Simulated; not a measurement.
## Al(As,N) alloys, zinc blende start, 32-atom cells

Cells and atoms relaxed. Order is of the mixed sites (0 random, negative unlike neighbours favoured); cells of high symmetry are ordered arrangements. Sheared cells and those that changed their type are left out. Enthalpies are against end members in the zinc blende type. The zinc blende type need not be the stable form of AlN, so that mixing against the stable forms can cost more.

The numbers are results of PBE (plane waves to 420 eV, PAW), not measurements. No spin–orbit coupling; PBE gaps are too small against experiment.

```csv
site fractions,space group,order in the first shell,volume (Å³/atom),mixing enthalpy (meV a site of the first mixed sublattice),PBE gap (eV)
"(1) As 0.812, N 0.188",C2,-0.09,20.30,295,0.23
"(2) As 0.875, N 0.125",Fmm2,-0.05,21.32,202,0.53
"(3) As 0.875, N 0.125",Fmm2,-0.05,21.32,202,0.53
"(4) As 0.938, N 0.062",I-43m,-0.07,22.38,106,?
```

Question: Fill in the missing entries.

Answer: 
- (4) As 0.938, N 0.062, PBE gap (eV): 0.94
